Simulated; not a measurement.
The parent structure is MnPt₃ in the Cu3Au type structure (space group Pm-3m, No. 221; a = 3.873 Å; ferromagnetic; relaxed with 0.1 eV smearing). Axes: x, y, z lie along the cube axes.

Level of theory: PBEsol (plane waves to 420 eV, PAW, no SOC).

Now apply this change: every lattice vector is shortened by 2.22 %, atoms relaxed at fixed cell.

Stress of the strained cell less that of the base (GPa, compression positive):
```
   20.0     0.0     0.0
    0.0    20.0     0.0
    0.0     0.0    20.0
```

Which secant stiffness values (nonlinear terms included at this strain) does this give?

B = −ΔP/(ΔV/V₀) with ΔV/V₀ = -0.0651: B ≈ 307 GPa.

As a check, the harmonic strain energy −½ V₀ Δσ:ε is 60 meV/atom; the computed energy rise is 55 meV/atom.

The magnetic state is the one reached from the starting moments; the real material's order can differ, and small cells can't hold many antiferromagnetic ones. No phonon test of stability was made.

The program is a quantum-chemistry and plane-wave code.
